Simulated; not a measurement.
Subject: the energy of the planar defects of cell A: its excess over the perfect crystal divided by two times its cross-section, so a mean of the two. Reaction: 40 Ru (hcp) → cell A.

Cell A: a periodic cell of Ru (hcp, P6₃/mmc) with two planar defects parallel to (1 0 -1 2), composition Ru40, 17.4 Å² in cross-section and 31.9 Å long, its in-plane vectors held at the host's; spin state with PBE: run without spin, k-point mesh 13×6×1.
```
Ru
1.0
    2.72194     0.00000     0.00000
    0.00000     6.37660     0.05964
    0.00000     0.30124    31.92403
Ru
40
Direct
  0.00000   0.65226   0.07934
  0.50000   0.94760   0.03809
  0.50000   0.35646   0.03783
  0.00000   0.66012   0.99668
  0.00000   0.11166   0.18101
  0.50000   0.39426   0.13025
  0.50000   0.80042   0.14658
  0.00000   0.08250   0.09956
  0.00000   0.55732   0.28005
  0.50000   0.83390   0.22969
  0.50000   0.24307   0.24688
  0.00000   0.51965   0.19652
  0.00000   0.99447   0.37702
  0.50000   0.27655   0.32999
  0.50000   0.68271   0.34632
  0.00000   0.96531   0.29556
  0.00000   0.41685   0.47990
  0.50000   0.72051   0.43874
  0.50000   0.12937   0.43848
  0.00000   0.42471   0.39723
  0.00000   0.13811   0.89506
  0.50000   0.41087   0.94592
  0.50000   0.82087   0.92914
  0.00000   0.09277   0.97654
  0.00000   0.60181   0.79631
  0.50000   0.86981   0.84614
  0.50000   0.28167   0.82928
  0.00000   0.54856   0.87958
  0.00000   0.06457   0.69687
  0.50000   0.33336   0.74633
  0.50000   0.74361   0.73024
  0.00000   0.01240   0.77970
  0.00000   0.52841   0.59700
  0.50000   0.79530   0.64730
  0.50000   0.20716   0.63043
  0.00000   0.47516   0.68026
  0.00000   0.98420   0.50003
  0.50000   0.25610   0.54744
  0.50000   0.66610   0.53065
  0.00000   0.93886   0.58151
```

Reference: Ru (hcp, P6₃/mmc), 2 atoms in the cell, the relaxed perfect crystal repeated, atoms not moved again; spin state with PBE: run without spin, k-point mesh 13×6×22 on the run's own vectors.

Plane-wave PAW calculations with the program, its default PAW set, cutoff 420 eV, 500 eV for r2SCAN. The structures are at rest with PBE, within the held lattices; other levels are single points on them. Neutral cells; Fermi-Dirac smearing of at most 0.10 eV in the solids, energies taken to zero width. The lattices are those relaxed with PBE, so at other levels the solids can be strained, which adds to the spread. Larger cells are relaxed from a start prepared with the learned potential CHGNet, on a coarser mesh till forces fall under 0.03 eV/Å, which some starts already meet. A dispersion term (D3(BJ), or D4 for r2SCAN) was computed beside these levels and is taken off wherever the name lacks it. Static lattices, no vibrational contributions. The structures are the rest points that the relaxations reached, not proven lowest. No correction for cell size. The meshes may leave some tens of mJ/m² unsettled. Cell A has symmetry P2/m within 0.02 Å and got no random move, so less symmetric positions, which may lie lower, weren't tried. Values are rounded to 10 mJ/m².

Question: What value does PBE give?

Answer: 920 mJ/m², for 40 Ru (hcp) → cell A.

Question: How does the value move with the functional?

Answer: 
```json
[
 {"Method": "r2SCAN", "value (mJ/m²)": "950", "less PBE": "30"}
]
```

The levels shown span only 30 mJ/m², too little to tell them apart.
